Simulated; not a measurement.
Cell and atoms of amorphous Hf18O37Sr: The frame is taken from the quench, at a set temperature of 300 K (mean kinetic temperature of the stretch 345 K), run with the CHGNet potential and a short-range wall. O atoms were pushed apart under 1.9 Å during the dynamics, to hinder bonds among them. The volume is set by the preparation, not predicted. It is a model cell: composition and starting density were chosen by hand, and all elements were melted together. The stretch lasted under a few ps.

```
Hf18SrO37
1.0
    9.01332     0.00000     0.00000
    0.00000     9.01332     0.00000
    0.00000     0.00000     9.01332
Hf O Sr
18 37 1
Direct
  0.31591   0.93720   0.72015
  0.69759   0.71078   0.46247
  0.25360   0.24174   0.37492
  0.57189   0.40300   0.22597
  0.08669   0.03429   0.99700
  0.62628   0.35173   0.58521
  0.08317   0.87180   0.33275
  0.91871   0.42343   0.89911
  0.80680   0.70908   0.12087
  0.88408   0.12411   0.59625
  0.41436   0.83958   0.13098
  0.55591   0.59679   0.84515
  0.90981   0.23654   0.25944
  0.58797   0.04617   0.37686
  0.31751   0.63405   0.50230
  0.26192   0.30226   0.72194
  0.20195   0.50511   0.11003
  0.92519   0.80300   0.78790
  0.18619   0.87634   0.13099
  0.89973   0.75244   0.32628
  0.64997   0.11421   0.59182
  0.81370   0.29678   0.74072
  0.91082   0.89450   0.03324
  0.50519   0.53471   0.43479
  0.40639   0.71039   0.71144
  0.71413   0.75981   0.87538
  0.08734   0.38775   0.25664
  0.16887   0.40809   0.91061
  0.85743   0.05059   0.37568
  0.81367   0.33501   0.43543
  0.08245   0.20523   0.53931
  0.62900   0.87046   0.18902
  0.23831   0.42711   0.53319
  0.44881   0.93141   0.93584
  0.92785   0.21959   0.02882
  0.68903   0.58897   0.26524
  0.11020   0.10274   0.25779
  0.97313   0.58094   0.75559
  0.40319   0.62366   0.03765
  0.22863   0.67212   0.30340
  0.20372   0.84538   0.52977
  0.46883   0.38949   0.74899
  0.39335   0.03268   0.26755
  0.98532   0.59287   0.05441
  0.50451   0.26744   0.40606
  0.93401   0.02986   0.79487
  0.83616   0.84070   0.59511
  0.14425   0.86186   0.83454
  0.69907   0.48755   0.99388
  0.53038   0.85370   0.47939
  0.34153   0.12380   0.58469
  0.67591   0.19334   0.19300
  0.36087   0.36079   0.18931
  0.24064   0.12004   0.86108
  0.69727   0.56075   0.64280
  0.68323   0.08850   0.94570
```

These are PBE, scalar-relativistic without spin-orbit coupling (plane waves to 420 eV, PAW) values and carry that method's errors. Sampling: the zone centre alone; Fermi-Dirac width 0.02 eV; no spin polarisation.

Question: What static pressure (without the ions' kinetic part) does the frame have on this sampling and cutoff?

Answer: -0.90 GPa

Question: List the forces that the calculation returns.

Answer: 
| atom | Fx | Fy | Fz |
|---|---|---|---|
| Hf1 | 0.37 | -0.89 | 1.00 |
| Hf2 | 0.53 | -0.83 | 1.64 |
| Hf3 | 0.60 | -1.01 | 0.12 |
| Hf4 | 0.35 | -0.54 | 0.84 |
| Hf5 | -0.82 | -0.41 | -0.29 |
| Hf6 | 1.44 | 0.03 | -0.79 |
| Hf7 | 0.96 | 0.20 | 0.41 |
| Hf8 | 0.14 | 1.34 | -1.34 |
| Hf9 | -0.45 | 1.05 | -1.69 |
| Hf10 | -0.27 | -0.46 | 0.74 |
| Hf11 | -0.32 | 1.29 | -1.31 |
| Hf12 | 0.16 | 1.70 | -0.70 |
| Hf13 | 0.06 | -0.24 | 0.67 |
| Hf14 | 0.24 | 0.54 | -0.96 |
| Hf15 | 0.86 | 0.11 | 0.85 |
| Hf16 | -0.51 | -0.84 | 0.17 |
| Hf17 | -0.06 | 1.84 | -0.03 |
| Hf18 | -0.26 | -2.27 | 0.35 |
| O19 | -0.24 | -0.14 | -0.45 |
| O20 | 0.15 | -0.14 | -0.28 |
| O21 | 0.30 | 0.48 | 0.26 |
| O22 | -0.56 | 0.11 | 0.08 |
| O23 | -0.16 | 0.01 | 0.53 |
| O24 | -0.19 | 0.33 | 0.29 |
| O25 | -0.42 | -0.19 | -0.32 |
| O26 | -0.46 | -0.78 | 1.08 |
| O27 | 0.03 | -0.91 | 0.60 |
| O28 | -0.45 | -0.62 | -0.51 |
| O29 | 0.12 | -0.95 | 0.20 |
| O30 | -1.35 | 0.37 | 0.05 |
| O31 | -0.14 | -0.19 | 0.17 |
| O32 | 0.64 | -0.05 | 0.57 |
| O33 | 0.54 | 0.72 | 0.00 |
| O34 | -0.31 | -0.16 | -0.34 |
| O35 | 0.63 | 0.23 | 0.00 |
| O36 | 0.36 | -0.54 | -0.25 |
| O37 | -0.77 | -0.01 | -0.49 |
| O38 | -0.06 | 0.02 | 0.44 |
| O39 | 0.66 | -0.46 | -0.09 |
| O40 | 0.07 | -0.09 | -0.72 |
| O41 | -0.71 | 0.08 | -0.37 |
| O42 | -0.07 | -0.15 | 0.84 |
| O43 | -0.13 | 0.27 | 0.58 |
| O44 | 0.22 | -0.79 | 0.50 |
| O45 | -0.22 | 0.10 | -0.19 |
| O46 | -0.16 | 1.48 | -0.39 |
| O47 | -0.01 | 0.56 | -0.99 |
| O48 | 0.26 | -0.44 | 0.12 |
| O49 | 0.24 | -0.82 | 0.45 |
| O50 | 0.25 | -0.95 | -0.09 |
| O51 | -0.08 | 0.58 | 0.68 |
| O52 | 0.00 | 1.68 | -0.22 |
| O53 | -0.58 | -0.03 | -0.44 |
| O54 | 0.46 | 1.02 | -0.86 |
| O55 | -1.13 | 0.72 | 0.21 |
| Sr56 | 0.27 | -0.97 | -0.32 |
(forces in eV/Å)
